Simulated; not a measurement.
Consider a 64-atom cell of (Al,Ga)N started in the wurtzite structure, site fractions Al 0.250, Ga 0.750, short-range order +0.08 among the nearest mixed sites of the first mixed sublattice (0 is random, a negative value favours unlike neighbours), space group P1 at the end. Its start:

```xyz
64
Lattice="6.3893 -0.0001 0.0000 -0.0002 11.0654 -0.0002 0.0000 -0.0002 10.3409" Properties=species:S:1:pos:R:3 pbc="T T T"
Ga     0.0185     1.8309    -0.0145
Ga     0.0151     1.8203     5.1760
Ga     3.1752     1.8283    -0.0116
Al     3.1804     1.8247     5.1719
Ga     1.5995     4.5924    -0.0216
Ga     1.6051     4.5928     5.1918
Ga     0.0033     7.3978     0.0117
Ga     0.0035     7.4085     5.1556
Ga     4.7886     4.5889    -0.0239
Ga     4.7852     4.5912     5.1903
Ga     3.1913     7.3982    -0.0047
Ga     3.1916     7.3956     5.1709
Al     1.5954    10.1641     0.0063
Al     1.5943    10.1677     5.1581
Ga     4.7940    10.1446     0.0042
Ga     4.7973    10.1490     5.1503
Al     1.5957     0.9044     2.5920
Al     1.6015     0.9314     7.7381
Ga     4.7930     0.9221     2.5869
Ga     4.7873     0.9502     7.7317
Ga     3.1917     3.6612     2.5931
Al     3.1888     3.6594     7.7371
Ga     1.5923     6.4583     2.5839
Ga     1.5940     6.4290     7.7515
Ga     0.0020     3.6667     2.5816
Al     0.0036     3.6712     7.7457
Ga     4.7981     6.4620     2.5817
Ga     4.7949     6.4349     7.7503
Ga     3.1785     9.2516     2.5824
Ga     3.1756     9.2489     7.7528
Al     6.4046     9.2477     2.5780
Ga     6.4085     9.2470     7.7550
N      0.0437     1.8143     1.9587
N      0.0428     1.8631     7.1452
N      3.1500     1.8065     1.9581
N      3.1497     1.8601     7.0915
N      1.5987     4.6062     1.9417
N      1.5975     4.5575     7.1566
N      0.0026     7.4350     1.9779
N      0.0021     7.3836     7.1168
N      4.7896     4.6002     1.9415
N      4.7904     4.5496     7.1575
N      3.1937     7.3881     1.9558
N      3.1925     7.3804     7.1310
N      1.5580    10.1777     1.9247
N      1.5948    10.2043     7.0698
N      4.8290    10.1240     1.9724
N      4.7937    10.1480     7.1167
N      1.6367     0.8972     4.5098
N      1.5982     0.8731     9.6524
N      4.7538     0.9513     4.5548
N      4.7908     0.9247     9.7011
N      3.1936     3.6308     4.5584
N      3.1914     3.6716     9.6449
N      1.5990     6.4448     4.5445
N      1.5954     6.4543     9.7137
N      0.0010     3.6805     4.5398
N      0.0022     3.6782     9.6531
N      4.7908     6.4525     4.5450
N      4.7941     6.4609     9.7140
N      3.1513     9.2508     4.5507
N      3.1513     9.2567     9.7224
N      6.4344     9.2626     4.4922
N      6.4328     9.2526     9.7216
```

The mixing enthalpy is taken against the end members in the wurtzite type, relaxed in the same cell and mesh.

Computed with PBE (plane waves to 420 eV, PAW). No spin–orbit coupling; PBE gaps are too small against experiment. Its k-point mesh 3×2×2, Fermi–Dirac width 0.01 eV.

| end member | weight | volume per atom (Å³) | PBE gap (eV) |
|---|---|---|---|
| AlN | 0.250 | 10.65 | 4.03 |
| GaN | 0.750 | 11.76 | 1.71 |

Task: Predict the alloy's volume, bond lengths, mixing enthalpy and gap.

Result: 
| Quantity | Result |
|---|---|
| volume per atom | 11.47 Å³ |
| Ga–N bonds (within 1.22 times the sum of covalent radii) | 1.967 Å on average, from 1.954 to 1.987 (96) |
| Al–N bonds (within 1.22 times the sum of covalent radii) | 1.914 Å on average, from 1.904 to 1.927 (32) |
| mixing enthalpy per site of the mixed sublattice | 8 meV |
| departure of the mean lattice parameter from Vegard's line | under 0.15 %, inside the noise of the relaxations |
| PBE gap over the mesh and listed points off it | 2.22 eV |
| gap bowing from this cell (PBE) | 0.4 eV |
